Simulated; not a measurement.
Start of a relaxation of (Ni,Pt)Ge alloy cell NiPt7Ge8 (MnP type start), prepared with a machine-learned potential:

```yaml
crystal:
  lattice:
    - [-5.49445, 3.81985, -0.00914]
    - [5.49445, 3.81985, 0.00914]
    - [-0.00831, -3.81985, -6.51612]
  atoms:
    - { symbol: Ge, position: [0.71023, 0.45636, 0.41659] }
    - { symbol: Ge, position: [0.21019, 0.96135, 0.42154] }
    - { symbol: Ge, position: [0.80843, 0.04906, 0.58998] }
    - { symbol: Ge, position: [0.29091, 0.53155, 0.58998] }
    - { symbol: Ge, position: [0.69040, 0.45243, 0.90858] }
    - { symbol: Ge, position: [0.20615, 0.96817, 0.90858] }
    - { symbol: Ge, position: [0.79055, 0.04366, 0.08420] }
    - { symbol: Ge, position: [0.29180, 0.53508, 0.07689] }
    - { symbol: Pt, position: [0.50086, 0.99782, 0.25229] }
    - { symbol: Pt, position: [0.00447, 0.50143, 0.25229] }
    - { symbol: Pt, position: [0.00355, 0.49953, 0.75308] }
    - { symbol: Pt, position: [0.49481, 0.00428, 0.74909] }
    - { symbol: Pt, position: [0.74796, 0.75134, 0.74930] }
    - { symbol: Ni, position: [0.24837, 0.25167, 0.75004] }
    - { symbol: Pt, position: [0.75074, 0.74822, 0.24880] }
    - { symbol: Pt, position: [0.25058, 0.24806, 0.24880] }
```

These are r2SCAN (plane waves to 500 eV, PAW) values and carry that method's errors. Scalar-relativistic, without spin–orbit coupling; the runs are not spin-polarised. Its k-point mesh 6×6×6, Fermi–Dirac width 0.05 eV.

Held fixed: nothing of the cell; free forces relaxed under 0.03 eV/Å.

Question: What does it relax into, and how much energy is released?

Answer: The energy falls by 0.286 eV, and the end has space group Cm, which the start had and the run cannot lower.

```yaml
crystal:
  lattice:
    - [-5.33372, 3.80607, -0.00739]
    - [5.33372, 3.80607, 0.00739]
    - [-0.00593, -3.80607, -6.55016]
  atoms:
    - { symbol: Ge, position: [0.70052, 0.46605, 0.41657] }
    - { symbol: Ge, position: [0.19226, 0.98295, 0.42522] }
    - { symbol: Ge, position: [0.81603, 0.03229, 0.58788] }
    - { symbol: Ge, position: [0.30559, 0.52185, 0.58788] }
    - { symbol: Ge, position: [0.70946, 0.44350, 0.91093] }
    - { symbol: Ge, position: [0.21743, 0.95147, 0.91093] }
    - { symbol: Ge, position: [0.77474, 0.06009, 0.08483] }
    - { symbol: Ge, position: [0.28200, 0.54378, 0.07578] }
    - { symbol: Pt, position: [0.50192, 0.00411, 0.27313] }
    - { symbol: Pt, position: [0.01901, 0.52120, 0.27313] }
    - { symbol: Pt, position: [0.00200, 0.48669, 0.73869] }
    - { symbol: Pt, position: [0.48684, 0.99532, 0.73215] }
    - { symbol: Pt, position: [0.75953, 0.75699, 0.76651] }
    - { symbol: Ni, position: [0.25735, 0.25420, 0.76155] }
    - { symbol: Pt, position: [0.73688, 0.73898, 0.22740] }
    - { symbol: Pt, position: [0.23842, 0.24052, 0.22740] }
```
